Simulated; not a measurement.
## NiO: point defects

Consider an 8-atom supercell of NiO in the rock salt structure (space group Fm-3m, No. 225; ferromagnetic) at its relaxed geometry.

```
NiO
1.0
   -4.11721     0.00000     0.00000
    0.00000     0.00000     4.11721
    0.00000     4.11721     0.00000
O Ni
4 4
Direct
  0.00000   0.00000   0.00000
  0.50000   0.00000   0.50000
  0.50000   0.50000   0.00000
  0.00000   0.50000   0.50000
  0.50000   0.50000   0.50000
  0.00000   0.50000   0.00000
  0.00000   0.00000   0.50000
  0.50000   0.00000   0.00000
```

One neutral defect a cell, atoms relaxed at fixed cell.

Computed with PBEsol, without spin-orbit coupling, earlier PAW set.

```csv
change,largest displacement of a host atom from its site in the perfect cell,pressure
perfect supercell,–,0.0 GPa
"Sn on a Ni site, symmetric start",0.00 Å,37.0 GPa
O interstitial (started 1.61 Å from the nearest host atom),0.60 Å,36.5 GPa
"O on a Ni site (antisite), symmetric start",0.00 Å,-10.6 GPa
```

In so small a cell the defect repeats every few ångströms: this is an ordered compound, not a dilute defect. Defects with a symmetric start kept the site's symmetry, which in this cell fixes every atom in place: their 0.00 Å is forced, not a sign that the host would not relax, and they may sit on a saddle; the others started slightly shaken. Seeded moments were not kept for O interstitial (started 1.61 Å from the nearest host atom) and O on a Ni site (antisite). No Hubbard U is applied and the magnetic state is the run's own (Ni3SnO4 magnetic; NiO ferromagnetic; Ni4O5 without a net moment; Ni3O5 without a net moment); other magnetic orders were not tried and can change the pressures and displacements. In its common phase, real NiO is an antiferromagnetic insulator at low temperature.
